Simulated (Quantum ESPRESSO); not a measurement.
Quantum ESPRESSO run on InSb (F-43m, 2 atoms in the cell): self-consistent single point.

Method: PBE, SSSP 1.1.2 efficiency (PBE) pseudopotentials (plane waves; Quantum ESPRESSO 7.5).

The change in words: lattice scaled by 1.015; ecutwfc: 55 Ry → 33 Ry; ecutrho: 440 Ry → 264 Ry. Reference geometry:
```xyz
2
Lattice="-3.3173 0.0000 3.3173 0.0000 3.3173 3.3173 -3.3173 3.3173 0.0000" Properties=species:S:1:pos:R:3 pbc="T T T"
In     0.0000     0.0000     0.0000
Sb    -1.6586     1.6586     1.6586
```

Reference input (self-consistent single point, DFT, PBE, plane waves, SSSP 1.1.2 efficiency (PBE) pseudopotentials): ecutwfc = 55 Ry; ecutrho = 440 Ry; occupations = smearing; smearing = fd; degauss = 0.0073499 Ry; potentials = {In: In.pbe-dn-rrkjus_psl.0.2.2.UPF, Sb: sb_pbe_v1.4.uspp.F.UPF}; K_POINTS = automatic 7 7 7 0 0 0; conv_thr = 1e-11 Ry. This run's input differs from it in these lines:

```diff
@@ -9,7 +9,7 @@
   ibrav = 2
-  celldm(1) = 12.5374749012
+  celldm(1) = 12.7255366657
   nat = 2
   ntyp = 2
-  ecutwfc = 55
-  ecutrho = 440
+  ecutwfc = 33
+  ecutrho = 264
   occupations = 'smearing'
```

Output, abridged:

```
     Self-consistent Calculation

     iteration #  1     ecut=    33.00 Ry     beta= 0.70

     total energy              =    -329.61612591 Ry
     estimated scf accuracy    <       0.53999837 Ry

     iteration #  2     ecut=    33.00 Ry     beta= 0.70

     total energy              =    -329.79086322 Ry
     estimated scf accuracy    <       0.04242638 Ry

     iteration #  3     ecut=    33.00 Ry     beta= 0.70

     total energy              =    -329.79808315 Ry
     estimated scf accuracy    <       0.00126962 Ry

   [... 7 blocks of this kind left out ...]

     iteration # 11     ecut=    33.00 Ry     beta= 0.70

     total energy              =    -329.79859258 Ry
     estimated scf accuracy    <          1.6E-10 Ry

     iteration # 12     ecut=    33.00 Ry     beta= 0.70
     End of self-consistent calculation

     the Fermi energy is     6.1030 ev

!    total energy              =    -329.79859258 Ry
     estimated scf accuracy    <          1.2E-12 Ry
     smearing contrib. (-TS)   =      -0.00035671 Ry
     internal energy E=F+TS    =    -329.79823587 Ry

     convergence has been achieved in  12 iterations

     Forces acting on atoms (cartesian axes, Ry/au):

     atom    1 type  1   force =     0.00000000    0.00000000    0.00000000
     atom    2 type  2   force =     0.00000000    0.00000000    0.00000000

     Total force =     0.000000     Total SCF correction =     0.000000

          total   stress  (Ry/bohr**3)                   (kbar)     P=      -39.40
  -0.00026781   0.00000000   0.00000000          -39.40        0.00        0.00
   0.00000000  -0.00026781  -0.00000000            0.00      -39.40       -0.00
   0.00000000  -0.00000000  -0.00026781            0.00       -0.00      -39.40

   JOB DONE.
```

The run converged in 12 iterations. Against the reference run the free energy rises by 95.7 meV/atom and the pressure goes from 0.02 to -3.94 GPa. Both differences mix the stretch with the basis-set error of the lower cutoff, so they are not the elastic response of InSb; much of them comes from the cutoff.

The starting cell comes from a database of computed structures (which also holds hypothetical and non-ambient phases and stackings), without a prior relaxation at this level. Its lattice was rescaled by a random factor within 2.5 % of one. For this run, on top of that: lattice scaled by 1.015. The run gives no clean gap (levels at the Fermi energy touch, overlap or are partly filled at this smearing), which alone does not show that the compound is a metal.
